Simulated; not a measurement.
A structure of InTe on InTe (facing atoms over hollows or bridges; InTe a predicted or substrate-bound sheet, here free) off equilibrium:

```
CELL_PARAMETERS angstrom
      4.31236     0.00000     0.00000
     -2.15618     3.73461     0.00000
      0.00000     0.00000    32.46000
ATOMIC_POSITIONS crystal
  Te 0.66667 0.33333 0.27726
  In 0.33333 0.66667 0.31978
  In 0.33333 0.66667 0.40665
  Te 0.66667 0.33333 0.44917
  Te 0.00000 0.00000 0.55083
  In 0.33333 0.66667 0.59335
  In 0.33333 0.66667 0.68022
  Te 0.00000 0.00000 0.72274
```

Computed with PBE+D3(BJ) (plane waves to 420 eV, PAW). Scalar-relativistic, without spin–orbit coupling. Its k-point mesh 9×9×1, Fermi–Dirac width 0.01 eV. A dipole correction is on.

Task: What forces act on the atoms (eV/Å, in the order given)?

Result: 
| atom | Fx | Fy | Fz |
|---|---|---|---|
| Te1 | 0.000 | 0.000 | -0.138 |
| In2 | 0.000 | 0.000 | 0.285 |
| In3 | 0.000 | 0.000 | -0.250 |
| Te4 | 0.000 | 0.000 | 0.182 |
| Te5 | 0.000 | 0.000 | -0.182 |
| In6 | 0.000 | 0.000 | 0.250 |
| In7 | 0.000 | 0.000 | -0.284 |
| Te8 | 0.000 | 0.000 | 0.137 |
